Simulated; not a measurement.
Response to strain in hypothetical zinc blende BaS

Consider BaS in the zinc blende structure (space group F-43m, No. 216; a hypothetical phase, not in the database extracts checked).

```
BaS
1.0
    0.00000     3.51779     3.51779
    3.51779     0.00000     3.51779
    3.51779     3.51779     0.00000
S Ba
1 1
Direct
  0.75000   0.75000   0.75000
  0.00000   0.00000   0.00000
```

Cartesian axes are those of the cell as printed.

Strains are applied to the cell and any free atomic positions relax; under biaxial strain the out-of-plane vector relaxes too.

Levels (PAW): PBE (420 eV, no spin-orbit coupling); r2SCAN (500 eV, no spin-orbit coupling).

The base cell above is that of PBE; each level relaxes its own structures.

```csv
case,"band gap, PBE","band gap, r2SCAN"
"biaxial strain −3.23 %, plane normal [001], relaxed out of plane",2.72 eV,3.04 eV
"biaxial strain +1.20 %, plane normal [110], relaxed out of plane",2.72 eV,3.04 eV
isotropic strain −1.76 %,2.82 eV,3.14 eV
isotropic strain +0.81 %,2.71 eV,___
isotropic strain +2.57 %,2.63 eV,___
uniaxial strain ε_xx = −1.99 %,2.76 eV,___
uniaxial strain ε_zz = −4.46 %,2.77 eV,___
tensor shear ε_xy = +0.25 %,2.75 eV,3.07 eV
"strain tensor (xx, yy, zz, yz, xz, xy) = (+0.88, −0.63, −0.20, +0.12, −0.31, +0.03) %",2.74 eV,___
"strain tensor (xx, yy, zz, yz, xz, xy) = (−0.63, +0.77, −0.14, +0.27, +0.08, −0.15) %",2.74 eV,3.06 eV
```

Task: What belongs in the blanks?

Result: 
- isotropic strain +0.81 %, band gap, r2SCAN: 3.03 eV
- isotropic strain +2.57 %, band gap, r2SCAN: 2.95 eV
- uniaxial strain ε_xx = −1.99 %, band gap, r2SCAN: 3.08 eV
- uniaxial strain ε_zz = −4.46 %, band gap, r2SCAN: 3.10 eV
- strain tensor (xx, yy, zz, yz, xz, xy) = (+0.88, −0.63, −0.20, +0.12, −0.31, +0.03) %, band gap, r2SCAN: 3.06 eV

PBE lies below r2SCAN in every row, by about 0.32 eV whatever the strain. They put the cases in the same order.

A biaxial case was relaxed in a doubled cell and then solved in the primitive one. Stability against distortions was not tested.
